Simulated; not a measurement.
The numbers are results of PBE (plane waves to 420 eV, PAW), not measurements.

Plane-averaged electrostatic potential energy along the normal, in eV from the Fermi level, for H on the 1x1 (0001) surface of TiB2 (cut with top plane 2 B), one in a 1x1 cell, started at the site 'hollow B':

| z (Å) | V (eV) |
|---|---|
| 5.51 | 6.03 |
| 5.80 | 6.03 |
| 6.09 | 6.03 |
| 6.38 | 6.02 |
| 6.67 | 6.02 |
| 6.96 | 6.02 |
| 7.25 | 6.00 |
| 7.54 | 5.96 |
| 7.83 | 5.87 |
| 8.12 | 5.65 |
| 8.41 | 5.11 |
| 8.70 | 3.82 |
| 8.99 | 0.92 |
| 9.28 | -6.31 |
| 9.57 | -14.33 |
| 9.86 | -15.45 |
| 10.15 | -9.73 |
| 10.44 | -5.84 |
| 10.73 | -8.18 |
| 11.02 | -10.83 |
| 11.31 | -11.49 |
| 11.60 | -9.69 |
| 11.89 | -6.28 |
| 12.18 | -4.57 |
| 12.47 | -9.99 |
| 12.76 | -16.44 |
| 13.05 | -15.89 |
| 13.34 | -8.99 |
| 13.63 | -4.76 |
| 13.92 | -7.20 |
| 14.21 | -10.45 |
| 14.50 | -11.76 |
| 14.79 | -10.60 |
| 15.08 | -7.53 |
| 15.37 | -5.15 |
| 15.66 | -9.42 |
| 15.95 | -16.13 |
| 16.24 | -16.39 |
| 16.53 | -9.86 |
| 16.82 | -4.84 |
| 17.11 | -6.83 |
| 17.40 | -10.11 |
| 17.69 | -11.68 |
| 17.98 | -10.88 |
| 18.27 | -8.21 |
| 18.56 | -6.41 |
| 18.85 | -10.60 |
| 19.14 | -15.60 |
| 19.43 | -13.91 |
| 19.72 | -6.14 |
| 20.01 | 0.16 |
| 20.30 | 1.44 |
| 20.59 | 0.96 |
| 20.88 | 2.85 |
| 21.17 | 3.99 |
| 21.46 | 4.38 |
| 21.75 | 4.53 |
| 22.04 | 4.59 |
| 22.33 | 4.62 |
| 22.62 | 4.63 |
| 22.91 | 4.63 |
| 23.20 | 4.63 |
| 23.49 | 4.63 |
| 23.78 | 4.63 |
| 24.07 | 4.63 |
| 24.36 | 4.63 |
| 24.65 | 4.63 |
| 24.94 | 4.63 |

Slab: 12 atoms, 9.5 Å thick at the start under the adsorbate (thin: gaps and levels are the slab's own); k 10x10x1, smearing 0.1 eV, dipole-corrected; 5 atoms held, the rest relaxed; symmetry of the start imposed; no spin, no spin-orbit, no U, no dispersion correction. At the end it is bonded to B. In PBE it is, or lies within 0.03 eV of, the lowest of the starts that converged.

**Question.** The surface cell has an area of 7.96 Å². What dipole along the normal does the step between the two vacuum levels imply?

**Answer.** the top vacuum level lies 1.39 eV below the bottom one; p = −ε₀ A ΔV (ε₀ = 0.005526 e/(V·Å)) gives 0.06 e·Å a cell.
